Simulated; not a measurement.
Take Ge in the diamond structure (space group Fd-3m, No. 227; a = 5.7001 Å) as the base.

Perturbation: the cell is scaled by 0.9911 in all directions; the atoms relax in the strained cell.

Levels (PAW): PBE-D3(BJ) (420 eV, scalar-relativistic without spin-orbit coupling); HSE06+SOC (420 eV, with spin-orbit coupling).

The geometry is relaxed with PBE-D3(BJ).

- PBE-D3(BJ) valence-band top at Γ = 0.00, 0.00, 0.00 eV
- PBE-D3(BJ) lowest conduction level above the VBM at special points = Γ 0.07 eV; L 0.19 eV; X 0.74 eV

Task: Predict the valence-band top at Γ and lowest conduction level above the VBM at special points from HSE06+SOC.

Result: The valence-band top at Γ (three highest Kramers pairs, from the VBM) becomes 0.00, 0.00, -0.32 eV (PBE-D3(BJ): 0.00, 0.00, 0.00 eV); the lowest conduction level above the VBM at special points goes from Γ 0.07 eV; L 0.19 eV; X 0.74 eV to Γ 0.81 eV; L 0.72 eV; X 1.15 eV. The threefold valence maximum splits by Δso ≈ 0.32 eV.

The other levels were not relaxed again; they use the same geometry. HSE06 was sampled on its mesh, a few special points and the semilocal edge points, so its gap is an upper bound. The spin-orbit shifts are approximate. Each relaxation kept the symmetry of its starting cell; stability was not tested. The base started in C2/m and relaxed to Fd-3m at this level.
